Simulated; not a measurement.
**O on the 1x1 (0001) surface of hexagonal La2O3 (cut with top plane O), one in a 2x2 cell, started at the site 'top O'**

Host crystal: hexagonal La2O3, with a band gap (PBE, scalar-relativistic without spin-orbit coupling).

These are r2SCAN, at the PBE geometry and the start's symmetry (plane waves to 500 eV, PAW) values and carry that method's errors.

Model: 41-atom slab, 10.5 Å thick at the start under the adsorbate (thin: gaps and levels are the slab's own), 3x3x1 mesh, Fermi-Dirac 0.01 eV, dipole correction, single point; on the structure that PBE left under its start's symmetry; spin-polarised, no spin-orbit, no U, no dispersion correction. The starting moment vanished. The program's check for a lower electronic state was not made. At the end it is bonded to 3 La + O. In PBE it is, or lies within 0.03 eV of, the lowest of the starts that converged; the order may differ at this level.

```json
{
 "energy of the end state, in which the adsorbate paired with a surface O atom, against ½ O2(g) at the same level": "0.085 eV",
 "gap_of_the_slab_on_its_k_mesh": "4.29 eV",
 "highest_filled_level_below_the_top_vacuum_level": "5.77 eV",
 "height of the binding atom over the mean of the host atoms within 0.3 Å of the top one": "0.297 Å",
 "magnetic_moment_of_the_cell": "0.00 μB",
 "cost": "roughly 12 core-minutes"
}
```

A negative adsorption energy means that the adsorbate is more stable on the surface than in its reference.
